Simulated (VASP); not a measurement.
BN: band gap against strain

BN (zinc blende, F-43m, 5.753 Å³/atom and stress up to 0.30 GPa in the relaxed cell, cube axes along x, y and z) under a strain ε along a cube axis (axis z), the other axes held. LDA in VASP (plane waves, PAW), 600 eV, 14×14×14 Γ-centred mesh, Gaussian smearing 0.05 eV; ions are relaxed, or left where forces stay under 0.02 eV/Å, within the symmetry of each cell. Gaps are the smallest on the run's k-mesh, which can miss an edge that lies off it, without spin-orbit coupling; in all rows the valence edge lies at Γ and the conduction edge at about 1.8 Å⁻¹ from Γ.

Here s stands for strain and Eg for gap.

```
strain (%)  gap (eV)
----------  --------
0.00            4.37
0.50            4.32
1.00            4.27
1.50            4.22
3.00               ?
```

Fit Eg of the 4 rows that show it with a straight line. Means: s 0.75000, Eg 4.295. About the means, the sum of products is -0.12500 and the sum of squares of s is 1.2500; the slope is their ratio. Least squares gives Eg = 4.370 - 0.1000·s. Residuals (row less fit): 0.000, 0.000, 0.000, 0.000; standard error 0.000 (degrees of freedom: 2). The gap falls as the strain grows; the rounding of the printed gaps limits how well the slope is known, more than the scatter about the line does.

### Question
Estimate the missing Eg (s = 3.00); what did the run itself give?

### Answer
Eg = 4.370 - 0.1000 × 3.0 = 4.070 eV. The calculation gives 4.07 eV, which the fit meets to the printed digits. The row lies outside the fitted rows, so this is an extrapolation. The fitted rows show no scatter at the printed digits.

Rows are the converged runs of the series near zero and its far end; series whose fitted rows scatter by over a few per cent of the range, as at a crossing or softening among them, aren't shown in this form, nor equations of state whose B0' disagrees with the runs' pressures. Most that stay on the fit to the last digits aren't either.
